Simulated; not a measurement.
Take SnS in the GeS type structure (space group Pnma, No. 62; a = 11.1555 Å, b = 3.9999 Å, c = 4.2608 Å) as the base.

Modification: an isotropic linear strain of +1.96 %; the atoms relax in the strained cell.

Levels (PAW, earlier PAW set): PBE-D3(BJ) (420 eV, no SOC); r2SCAN (500 eV, scalar-relativistic without spin-orbit coupling).

The geometry is relaxed with PBE-D3(BJ).

| Item | Value |
|---|---|
| PBE-D3(BJ) smallest direct gap | 1.04 eV |
| PBE-D3(BJ) gap character | indirect, Γ–Z (83 % along) → Y–Γ (33 % along) |
| PBE-D3(BJ) lowest conduction level above the VBM at special points | Γ 1.15 eV; U 1.54 eV; Y 1.55 eV; Z 1.56 eV |

### Question
Predict the smallest direct gap, gap character and lowest conduction level above the VBM at special points from r2SCAN.

### Answer
The smallest direct gap rises by 0.295 eV, from 1.04 eV to 1.33 eV; the gap character remains indirect, Γ–Z (83 % along) → Y–Γ (33 % along); the lowest conduction level above the VBM at special points changes from Γ 1.15 eV; U 1.54 eV; Y 1.55 eV; Z 1.56 eV to Γ 1.28 eV; U 1.69 eV; Y 1.73 eV; Z 1.72 eV.

Single points use the geometry relaxed with PBE-D3(BJ). Stability against distortions was not tested.
